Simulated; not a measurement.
**Amorphous Si, 512 atoms, melt quenched at 1 K/ps, density 0.99 of the crystal's**

Prepared with EDIP (Si.edip) (LAMMPS): melt at 3000 K, cooled from 1700 to 500 K at 1 K/ps at fixed volume, minimised. Geometry as solved with PBE, support functions at accuracy medium on the grid of 420 eV (unnamed code).

The relaxation was stopped after a set number of steps, with force components up to 0.074 eV/Å left.

```xyz
512
Lattice="21.95 0.00 0.00 0.00 21.95 0.00 0.00 0.00 21.95" Properties=species:S:1:pos:R:3 pbc="T T T"
Si     3.03     1.22     2.09
Si    19.81    12.08    12.04
Si    17.72     6.25    14.45
Si     1.25    19.21     9.07
Si    21.96    20.10    10.94
Si     4.79    18.33     7.99
Si    20.16    15.18    20.66
Si    19.21    20.68    14.28
Si    12.98     1.79     2.74
Si     2.49     2.57     5.22
Si     6.71    13.07     3.56
Si    10.62    13.05     3.20
Si     4.62    20.40    10.92
Si    17.72    19.67     1.52
Si    13.90     8.05    16.91
Si     9.14     2.96    15.10
Si     0.40    16.42     1.42
Si     0.57     6.11    20.44
Si    22.08    18.39    12.66
Si    18.29    15.20    19.26
Si    17.68    13.54     9.37
Si     8.37     5.23     0.75
Si     7.02    18.17     8.85
Si     3.25    22.13    18.44
Si    11.82     5.57     2.22
Si     0.22     3.57     5.41
Si    17.47    17.57     5.39
Si     4.52    16.41     3.98
Si    12.53    19.57     7.46
Si     9.44    17.95     3.89
Si    16.72     2.29    21.45
Si    20.05    16.67     0.48
Si     4.25    12.22     7.03
Si    20.63    19.32     6.22
Si     6.32    16.79    16.32
Si     6.89     7.20     9.33
Si    10.50     8.87     3.40
Si     6.86     0.14    18.76
Si    10.49    21.59    14.07
Si     2.62     8.27    14.20
Si     2.96    14.24     7.65
Si     6.10     4.93     4.62
Si    17.73     6.77    21.82
Si    16.44     3.39     5.22
Si     3.35     8.31     0.75
Si    10.04    11.22     6.30
Si    11.75    17.38    16.43
Si    18.30    11.63    20.83
Si     0.12     0.91    15.85
Si    14.69    18.70    17.05
Si    17.04    14.02    13.47
Si    19.38    16.65     9.01
Si     6.51    18.72    19.68
Si    19.63    13.88     5.21
Si     6.64    12.71     7.11
Si    16.06     5.89    12.77
Si    10.26    20.71    11.85
Si    12.89    13.71     2.66
Si    19.94    18.97    17.79
Si    20.78    15.90    15.66
Si    10.26    14.24    15.88
Si    14.43    16.62    13.75
Si     8.58     0.89     2.57
Si    18.87     3.44    20.96
Si     2.81     0.71    13.16
Si     0.24     8.14     3.31
Si     4.92    19.87    13.20
Si     8.14     5.46    17.73
Si     9.76     0.42    10.23
Si     5.67     3.29    20.24
Si    13.81     6.24    13.33
Si    14.43     8.23     8.15
Si     0.24     4.45    16.50
Si     7.58    14.14     5.46
Si     6.86    20.14    10.11
Si     0.29    14.04    15.29
Si     0.19    19.89     2.56
Si    20.04     3.80    17.11
Si     1.13    13.76     9.41
Si     6.58     5.49    10.91
Si     9.98    12.92    13.94
Si     8.59     6.80    19.56
Si    16.68     5.22     8.15
Si    17.42    15.56     8.20
Si    10.31     5.65    12.57
Si     0.46    21.73     4.07
Si    15.50     9.29    20.72
Si    16.89     3.72     2.97
Si     3.32    11.34     4.98
Si    11.48     0.92     8.72
Si    12.47     4.87    11.94
Si    20.58    18.75     3.93
Si    21.51    17.32    17.37
Si     6.70     6.94     1.15
Si    13.01     6.23    15.58
Si     3.26    20.75    14.57
Si    14.98     0.88     3.83
Si    11.56    10.85    10.40
Si     2.15     7.58    16.36
Si     0.45    12.32     2.23
Si     3.82    12.23    19.13
Si    18.60    18.88    15.84
Si    10.75    15.16     0.14
Si     2.03    12.92    20.52
Si     6.33     9.15     4.40
Si    16.57     7.68    11.27
Si     3.33    11.91    13.24
Si    16.39     7.46     4.75
Si    20.50     1.77    21.08
Si     6.16     9.40    14.86
Si    16.98    21.81    17.25
Si    20.15     7.24     6.81
Si     2.12     3.95    17.85
Si     5.50     8.09    16.97
Si     2.05     9.58    17.50
Si     6.99     9.37     1.07
Si    18.13     2.30    14.27
Si     4.57    13.27    11.75
Si    13.52     4.14    16.65
Si    13.38    18.34    15.13
Si     4.49     6.59    19.05
Si    12.88     6.58     4.12
Si     7.20     8.95     6.59
Si    18.51     9.81    19.19
Si    19.93     6.50     4.47
Si     4.06     3.98     3.90
Si     9.00     8.01    15.10
Si    18.45    13.89    11.55
Si     9.91     4.64    16.48
Si     8.87    14.13    17.77
Si    15.02    12.82    13.37
Si    12.64     3.15     6.17
Si    11.75    19.12    19.42
Si    13.25    13.64     6.84
Si     9.47    10.15    16.03
Si     6.39     7.41    20.24
Si    20.44     5.36    11.94
Si     6.23     5.37    14.44
Si     4.86    10.09     0.32
Si     1.25    21.24    17.28
Si    21.41     6.02     0.56
Si    12.29    19.60    11.46
Si     6.65     1.53     1.37
Si    12.44    20.70    15.17
Si     2.30    17.44     0.33
Si    16.92     8.02    15.82
Si     1.90    21.00     7.70
Si     4.62    12.31     1.09
Si    13.62     8.54    13.00
Si    11.34    14.26    12.65
Si    13.92     7.78    21.73
Si    11.43     1.97     4.47
Si    20.13    17.63    14.01
Si    15.19    18.15    10.11
Si    10.02     5.74    21.06
Si     9.35     2.82     3.77
Si    19.11     4.92    18.97
Si     2.90    17.72    18.17
Si    16.60     7.41     8.94
Si    18.92    12.09     3.82
Si     8.62    18.69     7.18
Si    20.67     0.46     8.14
Si    12.74     0.86    20.87
Si    19.85    15.71    11.13
Si     5.54    11.45    10.56
Si     6.31    14.09    13.20
Si     2.76    11.76    17.07
Si     2.97    15.38    17.80
Si    16.20    14.38     4.29
Si     4.54    17.52    13.18
Si    18.44     8.49     1.38
Si    11.04    16.71     5.12
Si    20.48     5.42     8.21
Si    11.45     1.17    17.53
Si    19.44    10.11     4.88
Si     6.60    14.53    17.09
Si    12.72     9.79     0.73
Si    13.86    20.79     4.09
Si     6.36    19.73     4.01
Si    18.64     0.56    15.74
Si    21.16     6.63    10.10
Si    17.13     0.47     8.54
Si    15.17    17.68     6.00
Si    18.46     8.23     3.78
Si     5.12    15.28    10.05
Si     9.12     6.95     4.00
Si    19.92     0.46    19.25
Si     4.43    20.74    16.76
Si     1.90     9.73     8.96
Si    16.97    13.49    20.25
Si     7.45    10.79     3.08
Si    15.68    19.85     0.44
Si    20.89     8.27     1.25
Si     0.17    17.82     7.33
Si    15.23     3.44    18.17
Si    11.60    13.53    20.50
Si    10.89    22.05    19.59
Si     9.84     7.87    11.88
Si    14.14    15.94    21.39
Si     9.71     4.39     8.98
Si     5.87    15.21    20.57
Si     7.23    16.34    10.41
Si     6.11    16.02     5.71
Si     5.08    18.53    17.69
Si     8.99    19.70    16.94
Si     8.17    20.23    19.08
Si    14.08     9.34     2.59
Si    13.35    14.47    13.93
Si    12.64    13.85    16.11
Si    20.64    11.02    10.08
Si    12.98    15.15    19.51
Si    14.82     9.25    11.16
Si     1.16     2.62     1.64
Si    20.90     6.78    18.75
Si     4.59     4.21    10.49
Si    12.66     8.87     4.63
Si    12.74    10.02    17.87
Si    13.04    11.77    21.35
Si    16.35     3.93    11.48
Si    14.91     9.03    14.97
Si    14.57    19.91     6.15
Si     8.52    17.46    16.54
Si    20.17    13.06     2.05
Si     0.90     2.14    21.27
Si    17.87    21.22    19.37
Si    11.45    16.40     9.01
Si    21.72    16.76     3.65
Si     9.24    16.32    18.47
Si     4.21    15.98     0.13
Si     7.32     5.79     7.56
Si     8.05    17.27    12.42
Si    20.71     9.12    19.36
Si     4.28     9.80    13.57
Si    11.11    21.38     6.92
Si     1.25    19.46    14.47
Si    18.47    16.32     2.21
Si    19.55     7.04    13.30
Si    13.56    20.92    13.03
Si    18.44    17.17    12.43
Si    21.87     9.47    21.39
Si    13.03     3.20    21.27
Si     8.82     9.89    -0.26
Si     7.45    17.99     5.27
Si    13.44    16.65     4.72
Si     7.76     8.64    13.05
Si     5.36     8.54     8.05
Si    13.73     0.96    11.71
Si    18.56     8.50     8.08
Si    17.91    10.69    12.75
Si     6.82     6.97     3.53
Si     5.43    21.80     0.12
Si     7.87     3.53     7.69
Si     5.16     0.79     7.04
Si     9.63     4.97     2.76
Si     3.68     0.60    10.91
Si    17.29     0.24     4.52
Si    16.77    20.98     6.59
Si    11.92    13.24    10.62
Si     6.14     1.32     4.96
Si    14.06    19.43    19.24
Si     5.60    16.52     1.94
Si    16.60    12.08     4.08
Si     5.78     2.49    16.46
Si    16.75    11.81    16.67
Si    16.11    11.01     6.20
Si    21.51     1.96    11.51
Si     7.62    10.75    11.60
Si     9.33     1.21    16.58
Si    20.25     2.89     4.14
Si     9.75    12.57    19.34
Si    12.72    15.72     1.33
Si     4.02     4.92    20.70
Si     1.17    14.32    18.87
Si    14.71     1.98     6.04
Si     8.74     4.35    11.21
Si    10.66     6.26    14.94
Si     8.22    13.00    12.34
Si    11.04    10.90    14.43
Si    15.20    18.04    20.85
Si     6.69     9.34    18.82
Si     3.92     7.61     6.39
Si     0.96     4.97     2.13
Si    10.81     6.47     9.74
Si    20.07    15.06     3.29
Si     0.37     5.80     4.37
Si     7.21     6.77    16.07
Si    10.58     8.97     1.06
Si    15.97     1.63    11.83
Si     0.11    14.77    11.44
Si    21.91     6.77    16.48
Si     1.38    17.19     5.35
Si     6.60    18.65     1.87
Si     8.94     9.12    19.46
Si     3.44     2.14    16.97
Si    15.93     1.48    14.14
Si     3.28     8.68    19.29
Si    14.04    16.51    11.46
Si    21.27    13.72     7.91
Si    18.10    13.30    15.46
Si    15.02    11.34    15.18
Si    11.51     9.54    12.49
Si     0.51    20.11    20.51
Si     3.04    14.63     3.75
Si     8.40    17.09     1.96
Si    18.26     4.28    15.62
Si    13.51     5.34     5.98
Si     3.45     5.75    17.08
Si     9.99    14.50     5.09
Si     6.98    21.08    13.42
Si    18.89    15.06    16.83
Si    15.26     3.87     9.38
Si     4.68    15.96     7.72
Si    15.16     1.68     8.38
Si    18.00     0.28    10.87
Si    17.17     7.96    19.74
Si    15.68    16.65    17.46
Si    15.12     3.85    20.49
Si     2.17     8.41    10.90
Si    15.41    16.80     8.17
Si    16.93    17.17    19.43
Si    14.36    12.67     1.10
Si    17.49    16.72    15.99
Si     2.41    19.21     1.89
Si    12.63     2.69    12.88
Si    18.82    18.95     9.17
Si    15.26     5.00     1.91
Si     3.15     5.69     2.54
Si    17.05     4.82    17.64
Si    17.35    18.74    11.02
Si     2.48     4.90    11.65
Si    11.62    21.52     4.64
Si    10.50     1.94    13.50
Si     2.01    -0.03    20.71
Si    19.99     8.73     9.97
Si     9.81     0.54     0.53
Si     2.22     0.99     9.02
Si     7.32    11.18    15.81
Si     5.42    10.51    17.06
Si    18.41     2.11     5.43
Si    19.32    11.56    14.45
Si    14.02    14.34    10.37
Si     0.80     8.96    12.91
Si     3.78    12.85    15.30
Si     1.21    11.28    12.50
Si     9.65    10.98     3.97
Si     8.96     2.05    11.74
Si     4.87    10.31    19.95
Si     9.05     8.16     9.61
Si     8.94    20.59    21.29
Si     5.48     2.04    10.75
Si    10.40    10.46    18.24
Si    18.61     8.62    11.87
Si    18.68     4.00    11.02
Si     8.76     7.10     6.30
Si    18.34    18.33     3.33
Si     5.06     0.96    19.99
Si     4.09     4.33     8.15
Si     0.98    11.61     4.47
Si     9.17    10.50     9.76
Si     1.34    18.78    16.73
Si    20.22     1.48    17.18
Si     8.60    12.25    21.46
Si    15.91     5.49     5.98
Si     1.84     4.10    20.19
Si    13.53    15.43     8.37
Si     2.55    16.84    14.30
Si    10.64    19.01    21.52
Si    19.34    18.87    -0.09
Si    10.45    14.24     9.06
Si    16.53     1.72     1.81
Si    18.33    19.21     6.88
Si    11.30    19.62    17.09
Si     4.17    20.50     7.02
Si     1.69     6.82     6.27
Si    11.08     3.85    20.16
Si     4.41    12.75     3.42
Si     6.45    13.32     9.34
Si    15.03     1.05    17.75
Si    11.68     9.59     6.75
Si     4.22    10.51     8.73
Si    15.59    12.67     9.77
Si    21.86    21.33     6.36
Si     1.78     8.12    20.98
Si    21.13     8.08    14.61
Si    21.54    21.20    14.26
Si    13.58     0.33     9.48
Si     8.13    10.89     7.58
Si     6.12    13.12    15.30
Si     6.42    16.39    13.92
Si    21.09    20.34     0.48
Si     2.56    14.86    15.53
Si     4.01     9.12     4.60
Si    10.86    17.80     7.22
Si    16.40    19.93    16.04
Si    16.22    15.59     2.20
Si     4.53     8.61    11.52
Si     0.18     3.86     7.77
Si     9.41    13.66     1.27
Si    11.62     7.00     0.28
Si     7.32    14.68     1.91
Si     5.24     5.70     6.60
Si     2.70     0.37     4.20
Si     2.65     7.98     2.99
Si    11.54    16.84    18.72
Si     0.34     8.55     7.08
Si     0.40    11.73    21.82
Si     3.09    13.92     0.35
Si    19.19     1.97    12.05
Si     1.50    14.39     1.96
Si    12.83     6.45     7.99
Si     5.01     2.10     2.92
Si     1.50    17.95    20.15
Si    18.48    18.96    19.61
Si     4.49     6.23     0.67
Si     6.60     1.73     8.68
Si     4.01     4.84    14.94
Si    21.92    16.22    19.42
Si     6.30     0.18    16.51
Si     8.41    14.23    10.26
Si     9.37    17.02    21.77
Si    20.33     9.94    15.82
Si     9.47     2.21    20.77
Si    19.97    20.91     9.88
Si     1.47    16.48    12.23
Si    13.24     3.81     1.60
Si     8.35    21.32    15.39
Si     8.43     1.81    18.67
Si     7.76    21.59     4.51
Si    18.68     4.04     8.66
Si     8.19    19.64    11.99
Si    16.76    16.29    13.84
Si    14.55    11.89     7.80
Si     4.11    20.35     4.71
Si    16.30    21.86    21.00
Si     2.98     2.63    14.68
Si    12.10     0.23     1.07
Si    17.08    10.26     0.45
Si    19.08     4.65     3.06
Si     6.02     6.92    12.63
Si     3.09    18.33     4.05
Si    18.14     9.85    16.83
Si    14.96     8.94     5.88
Si    15.75    11.31    11.70
Si    14.32    14.59    17.69
Si     8.78    21.01     6.73
Si    14.27    10.95    19.49
Si    13.91    14.37     4.71
Si    10.65     7.64     7.58
Si    13.30     0.69    16.20
Si    17.55    20.59    12.51
Si    18.08    21.91     2.20
Si    12.83    11.48    15.97
Si    11.76    19.87     1.48
Si    15.67    11.06     2.17
Si    16.04     7.03    17.79
Si    10.91    13.33     6.90
Si    19.43    12.23     8.40
Si     3.41    18.69     9.84
Si    10.10    16.46    15.12
Si    11.52     3.54    17.81
Si     4.89    14.29    18.66
Si    18.37    10.58     6.96
Si     0.70     3.03    14.74
Si    13.89     2.53    14.88
Si     7.59     3.19     5.32
Si     3.20    21.28     0.76
Si    13.08     4.67     9.61
Si     6.52    13.40     0.03
Si     7.65    16.74    20.16
Si    21.41     1.43     2.75
Si     7.47     3.18    21.81
Si    15.53     5.90    21.76
Si    -0.04    13.41     5.69
Si    21.32    20.71    18.58
Si     6.91     3.55    18.26
Si     6.90     3.09    14.43
Si    13.12    10.16     8.58
Si     3.50     6.36    13.21
Si     3.38     2.25     7.39
Si    13.99    19.43     2.11
Si    20.13     0.46     1.07
Si     1.79    14.88     5.70
Si    15.57    12.71    18.53
Si    20.25    12.89    21.60
Si     7.96    21.81     8.85
Si    17.83    15.27     5.88
Si     0.37     3.90    12.55
Si    21.77    10.42    17.66
Si     1.98     5.31     8.03
Si    18.82     1.85     7.70
Si    11.69     3.22     8.39
Si     0.64     0.05    12.33
Si    14.44    21.76    19.65
Si     0.53    12.70    17.26
Si    11.84    17.30    11.25
Si     0.11     1.98     9.22
Si     0.98    11.53    10.14
Si    20.69    15.95     7.22
Si    13.57    19.90     9.55
Si    10.15    20.21     3.21
Si    10.26    16.40    12.76
Si    14.20    17.10     2.55
Si    15.71    14.38     0.18
Si    14.87     7.06     3.00
Si    21.77    13.06    13.12
Si     1.54     6.34    10.07
Si    21.76     9.67     5.06
Si     6.86     1.46    12.63
Si    19.26     5.08     0.65
Si    15.75    21.02    14.01
Si     6.69    19.85    21.79
Si     3.57    16.80    11.16
```
